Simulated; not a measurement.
A 53-atom cell of Ir vacancy in IrAl (Pm-3m), charge 0, off equilibrium (a step of a relaxation). Method: PBE, PAW (plane waves to 420 eV). 4×4×4 shifted k-points, no spin polarisation. The relaxation began from host sites. No random moves were made, so the site's symmetry is held.

```
53
Lattice="9.047 0.000 0.000 0.000 9.047 0.000 0.000 0.000 9.047" Properties=species:S:1:pos:R:3 pbc="T T T"
Al     0.000     0.000     0.000
Al     0.000     0.000     3.016
Ir     1.508     1.508     4.524
Al     0.000     0.000     6.031
Ir     1.508     1.508     7.539
Al     0.000     3.016     0.000
Ir     1.508     4.524     1.508
Al     0.000     3.016     3.016
Ir     1.508     4.524     4.524
Al     0.000     3.016     6.031
Ir     1.508     4.524     7.539
Al     0.000     6.031     0.000
Ir     1.508     7.539     1.508
Al     0.000     6.031     3.016
Ir     1.508     7.539     4.524
Al     0.000     6.031     6.031
Ir     1.508     7.539     7.539
Al     3.016     0.000     0.000
Ir     4.524     1.508     1.508
Al     3.016     0.000     3.016
Ir     4.524     1.508     4.524
Al     3.016     0.000     6.031
Ir     4.524     1.508     7.539
Al     3.016     3.016     0.000
Ir     4.524     4.524     1.508
Al     3.016     3.016     3.016
Ir     4.524     4.524     4.524
Al     3.016     3.016     6.031
Ir     4.524     4.524     7.539
Al     3.016     6.031     0.000
Ir     4.524     7.539     1.508
Al     3.016     6.031     3.016
Ir     4.524     7.539     4.524
Al     3.016     6.031     6.031
Ir     4.524     7.539     7.539
Al     6.031     0.000     0.000
Ir     7.539     1.508     1.508
Al     6.031     0.000     3.016
Ir     7.539     1.508     4.524
Al     6.031     0.000     6.031
Ir     7.539     1.508     7.539
Al     6.031     3.016     0.000
Ir     7.539     4.524     1.508
Al     6.031     3.016     3.016
Ir     7.539     4.524     4.524
Al     6.031     3.016     6.031
Ir     7.539     4.524     7.539
Al     6.031     6.031     0.000
Ir     7.539     7.539     1.508
Al     6.031     6.031     3.016
Ir     7.539     7.539     4.524
Al     6.031     6.031     6.031
Ir     7.539     7.539     7.539
```

Task: Which atoms (counted from 1) feel the largest forces, and how much energy is released by the end of this relaxation?

Result: 
| atom | Fx | Fy | Fz | size (eV/Å) |
|---|---|---|---|---|
| Al1 | 0.60 | 0.60 | 0.60 | 1.04 |
| Al2 | 0.60 | 0.60 | -0.60 | 1.04 |
| Al8 | 0.60 | -0.60 | -0.60 | 1.04 |
| Al6 | 0.60 | -0.60 | 0.60 | 1.04 |
| Al26 | -0.60 | -0.60 | -0.60 | 1.04 |
| Al24 | -0.60 | -0.60 | 0.60 | 1.04 |
| Al20 | -0.60 | 0.60 | -0.60 | 1.04 |
| Al18 | -0.60 | 0.60 | 0.60 | 1.04 |
Relaxation lowers the energy by 0.67 eV.
